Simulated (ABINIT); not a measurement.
# Input and output of a self-consistent single point for BAsO4 (I-4, 6 atoms in the cell) (ABINIT)

Level of theory: PBEsol, norm-conserving pseudopotentials (PseudoDojo nc-sr-04 PBEsol standard) (plane waves; ABINIT 10.0.3).

Input as run:

```
# BAsO4, PseudoDojo nc-sr-04 PBEsol standard
pp_dirpath "./"
pseudos "As.upf, B.upf, O.upf"
acell 8.7588930227 8.7588930227 8.7588930227
rprim
        -0.4809054661    0.4809054661    0.7331165428
         0.4809054661   -0.4809054661    0.7331165428
         0.4809054661    0.4809054661   -0.7331165428
natom 6
ntypat 3
znucl 33 5 8
typat 1 2 3 3 3 3
xred
         0.0000000000    0.0000000000    0.0000000000
         0.7500000000    0.2500000000    0.5000000000
         0.4000000000    0.3000000000    0.4200000000
         0.7000000000    0.1200000000    0.1000000000
         0.8800000000    0.9800000000    0.5800000000
         0.0200000000    0.6000000000    0.9000000000
ecut 84 Ry
occopt 3
tsmear 0.00183747
nband 28
kptopt 1
ngkpt 6 6 6
nshiftk 1
shiftk 0 0 0
nstep 50
tolvrs 1.0e-12
prtwf 0
prtden 0
enunit 2
```

Output (repeated stretches shortened):

```
 Symmetries : space group I-4 (# 82); Bravais tI (body-center tetrag.)

 -outvars: echo values of preprocessed input variables --------
            acell      8.7588930227E+00  8.7588930227E+00  8.7588930227E+00 Bohr
             ecut      4.20000000E+01 Hartree
           enunit           2
              ixc     -116133
         kptrlatt        6    0    0      0    6    0      0    0    6
          kptrlen      5.05463944E+01
            natom           6
            nband          28
            ngfft          54      54      54
             nkpt          36
            nstep          50
             nsym           4
           ntypat           3
           occopt           3
            rprim     -4.8090546610E-01  4.8090546610E-01  7.3311654280E-01
                       4.8090546610E-01 -4.8090546610E-01  7.3311654280E-01
                       4.8090546610E-01  4.8090546610E-01 -7.3311654280E-01
          spgroup          82
           tolvrs      1.00000000E-12
           tsmear      1.83747000E-03 Hartree
            typat      1  2  3  3  3  3
             xred      0.0000000000E+00  0.0000000000E+00  0.0000000000E+00
                       7.5000000000E-01  2.5000000000E-01  5.0000000000E-01
                       4.0000000000E-01  3.0000000000E-01  4.2000000000E-01
                       7.0000000000E-01  1.2000000000E-01  1.0000000000E-01
                       8.8000000000E-01  9.8000000000E-01  5.8000000000E-01
                       2.0000000000E-02  6.0000000000E-01  9.0000000000E-01
            znucl       33.00000    5.00000    8.00000

== DATASET  1 ==================================================================

 Real(R)+Recip(G) space primitive vectors, cartesian coordinates (Bohr,Bohr^-1):
 R(1)= -4.2121995  4.2121995  6.4212894  G(1)=  0.0000000  0.1187028  0.0778660
 R(2)=  4.2121995 -4.2121995  6.4212894  G(2)=  0.1187028  0.0000000  0.0778660
 R(3)=  4.2121995  4.2121995 -6.4212894  G(3)=  0.1187028  0.1187028  0.0000000
 Unit cell volume ucvol=  4.5572211E+02 bohr^3
 Angles (23,13,12)=  1.22510888E+02  1.22510888E+02  8.57033898E+01 degrees

 getcut: wavevector=  0.0000  0.0000  0.0000  ngfft=  54  54  54
         ecut(hartree)=     42.000   => boxcut(ratio)=   2.11405

12 -116133 2 -1 1342                          pspcod,pspxc,lmax,lloc,mmax
     nproj     2     2     2

12 -116133 1 -1 1534                          pspcod,pspxc,lmax,lloc,mmax
     nproj     2     2     0

12 -116133 2 -1 936                           pspcod,pspxc,lmax,lloc,mmax
     nproj     2     2     1

   2.39019938E+03                                ecore*ucvol(ha*bohr**3)

_setup2: Arith. and geom. avg. npw (full set) are    5924.856    5924.851

--- !BeginCycle
solver: {iscf: 7, nstep: 50, nline: 4, wfoptalg: 0, }
tolerances: {tolvrs: 1.00E-12, }
...

     iter   Etot(hartree)      deltaE(h)  residm     vres2
 ETOT  1  -172.74671585062    -1.727E+02 9.129E-01 2.162E+03
 ETOT  2  -174.56751825901    -1.821E+00 3.700E-02 1.466E+03
 ETOT  3  -174.85563826280    -2.881E-01 1.486E-02 1.871E+01
 ETOT  4  -174.85866057090    -3.022E-03 1.050E-02 2.641E+00
 ETOT  5  -174.85874540291    -8.483E-05 4.267E-03 7.333E-02
 ETOT  6  -174.85875387953    -8.477E-06 3.335E-03 1.757E-02
   [... 4 lines left out ...]
 ETOT 11  -174.85875467639    -6.651E-12 2.455E-03 2.026E-08
 ETOT 12  -174.85875467639    -1.251E-12 1.323E-03 5.531E-10
 ETOT 13  -174.85875467639     1.535E-12 1.433E-03 3.708E-11
 ETOT 14  -174.85875467639    -5.684E-13 6.668E-04 1.473E-12
 ETOT 15  -174.85875467639    -2.842E-13 6.529E-04 5.830E-14

 At SCF step   15       vres2   =  5.83E-14 < tolvrs=  1.00E-12 =>converged.

 Cartesian components of stress tensor (hartree/bohr^3)
  sigma(1 1)= -1.64102314E-04  sigma(3 2)=  0.00000000E+00
  sigma(2 2)= -1.64102314E-04  sigma(3 1)=  0.00000000E+00
  sigma(3 3)= -2.02169487E-04  sigma(2 1)=  0.00000000E+00

 ----iterations are completed or convergence reached----

 reduced coordinates (array xred) for    6 atoms
       0.000000000000      0.000000000000      0.000000000000
       0.750000000000      0.250000000000      0.500000000000
       0.400000000000      0.300000000000      0.420000000000
       0.700000000000      0.120000000000      0.100000000000
       0.880000000000      0.980000000000      0.580000000000
       0.020000000000      0.600000000000      0.900000000000
 cartesian forces (eV/Angstrom) at end:
    1      0.00000000000000    -0.00000000000000    -0.00000000000000
    2      0.00000000000000    -0.00000000000000    -0.00000000000000
    3      0.24132869597876     1.59933429869094     0.44019795856804
    4      1.59933429869094    -0.24132869597876    -0.44019795856804
    5     -0.24132869597876    -1.59933429869094     0.44019795856804
    6     -1.59933429869094     0.24132869597876    -0.44019795856804
 frms,max,avg= 7.9020166E-01 1.5993343E+00   0.000E+00  0.000E+00  0.000E+00 e/A
 length scales=  8.758893022700  8.758893022700  8.758893022700 bohr
              =  4.635006560091  4.635006560091  4.635006560091 angstroms
 Fermi (or HOMO) energy (hartree) =   0.10676   Average Vxc (hartree)=  -0.37378
 Eigenvalues (hartree) for nkpt=  36  k points:
 kpt#   1, nband= 28, wtk=  0.00463, kpt=  0.0000  0.0000  0.0000 (reduced coord)
  -1.29525   -1.29463   -1.29463   -1.29074   -1.28926   -0.74086   -0.61927   -0.61927
  -0.60553   -0.37496   -0.22789   -0.22789   -0.19067   -0.10040   -0.07271   -0.04293
  -0.01856   -0.01856   -0.00421   -0.00039   -0.00039    0.20419    0.31239    0.38024
   0.38024    0.40591    0.52447    0.52798
      occupation numbers for kpt#   1
   2.00000    2.00000    2.00000    2.00000    2.00000    2.00000    2.00000    2.00000
   2.00000    2.00000    2.00000    2.00000    2.00000    2.00000    2.00000    2.00000
   2.00000    2.00000    2.00000    2.00000    2.00000    0.00000    0.00000    0.00000
   0.00000    0.00000    0.00000    0.00000
 prteigrs : prtvol=0 or 1, do not print more k-points.

 Fermi (or HOMO) energy (eV) =   2.90511   Average Vxc (eV)= -10.17111
 Eigenvalues (   eV  ) for nkpt=  36  k points:
 kpt#   1, nband= 28, wtk=  0.00463, kpt=  0.0000  0.0000  0.0000 (reduced coord)
 -35.24544  -35.22873  -35.22873  -35.12278  -35.08268  -20.15987  -16.85120  -16.85120
 -16.47717  -10.20322   -6.20128   -6.20128   -5.18845   -2.73215   -1.97849   -1.16825
  -0.50503   -0.50503   -0.11455   -0.01069   -0.01069    5.55642    8.50043   10.34672
  10.34672   11.04550   14.27169   14.36707
 prteigrs : prtvol=0 or 1, do not print more k-points.

--- !EnergyTerms
comment             : Components of total free energy in Hartree
kinetic             :  1.23732896491891E+02
hartree             :  6.34100068270561E+01
xc                  : -4.14060293623703E+01
Ewald energy        : -9.08263000333533E+01
psp_core            :  5.24486151184831E+00
local_psp           : -1.71483904750353E+02
non_local_psp       : -6.35302853611065E+01
internal            : -1.74858754676388E+02
'-kT*entropy'       :  3.29278810870105E-15
total_energy        : -1.74858754676388E+02
total_energy_eV     : -4.75814869478076E+03
band_energy         : -2.06860380318677E+01
...

-Cartesian components of stress tensor (GPa)         [Pressure=  5.2014E+00 GPa]
- sigma(1 1)= -4.82805596E+00  sigma(3 2)=  0.00000000E+00
- sigma(2 2)= -4.82805596E+00  sigma(3 1)=  0.00000000E+00
- sigma(3 3)= -5.94803066E+00  sigma(2 1)=  0.00000000E+00

 Calculation completed.
```

The run converged in 15 iterations.

The starting cell comes from a database of published, mostly measured structures (it also holds non-ambient and calculated ones), without a prior relaxation at this level. Forces on the oxygen atoms exceed 1 eV/Å, so the pressure of about 5 GPa belongs to these unrelaxed positions and doesn't by itself tell how far the cell is from its equilibrium volume at this level.

Cost on one core of a shared machine: roughly 6 min.
